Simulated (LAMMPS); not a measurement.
Consider a free-standing liquid film of Pd, 2352 atoms, at 1830 K in molecular dynamics.

All values are model results, not measurements: classical MD, pair style eam, the elements' _u3.eam files (universal-3 set of Foiles, Baskes and Daw); code LAMMPS.

```yaml
surface_tension: 0.88 ± 0.03 N/m
excess_potential_energy_of_the_surface: 1.2 J/m²
number_density_in_the_middle: 0.0607 Å⁻³
cost: around 3 core-minutes (rough)
```

Potential: the _u3.eam files of the LAMMPS distribution; the Cu file's header cites Foiles et al, Phys Rev B, 33, 7983 (1986).

Errors shown are sampling errors alone.

| z (Å) | number density (Å⁻³) |
|---|---|
| -27.87 | 0.0000 |
| -26.86 | 0.0001 |
| -25.86 | 0.0016 |
| -24.85 | 0.0159 |
| -23.85 | 0.0474 |
| -22.85 | 0.0622 |
| -21.84 | 0.0617 |
| -20.84 | 0.0627 |
| -19.83 | 0.0595 |
| -18.83 | 0.0614 |
| -17.82 | 0.0605 |
| -16.82 | 0.0610 |
| -15.82 | 0.0613 |
| -14.81 | 0.0601 |
| -13.81 | 0.0609 |
| -12.80 | 0.0605 |
| -11.80 | 0.0618 |
| -10.80 | 0.0595 |
| -9.790 | 0.0612 |
| -8.790 | 0.0603 |
| -7.780 | 0.0608 |
| -6.780 | 0.0609 |
| -5.770 | 0.0607 |
| -4.770 | 0.0609 |
| -3.770 | 0.0610 |
| -2.760 | 0.0601 |
| -1.760 | 0.0609 |
| -0.7500 | 0.0612 |
| 0.2500 | 0.0606 |
| 1.260 | 0.0606 |
| 2.260 | 0.0610 |
| 3.260 | 0.0602 |
| 4.270 | 0.0612 |
| 5.270 | 0.0603 |
| 6.280 | 0.0603 |
| 7.280 | 0.0615 |
| 8.280 | 0.0600 |
| 9.290 | 0.0618 |
| 10.29 | 0.0601 |
| 11.30 | 0.0613 |
| 12.30 | 0.0605 |
| 13.31 | 0.0604 |
| 14.31 | 0.0611 |
| 15.31 | 0.0608 |
| 16.32 | 0.0609 |
| 17.32 | 0.0607 |
| 18.33 | 0.0608 |
| 19.33 | 0.0600 |
| 20.34 | 0.0622 |
| 21.34 | 0.0624 |
| 22.34 | 0.0618 |
| 23.35 | 0.0465 |
| 24.35 | 0.0163 |
| 25.36 | 0.0022 |
| 26.36 | 0.0001 |
| 27.36 | 0.0000 |
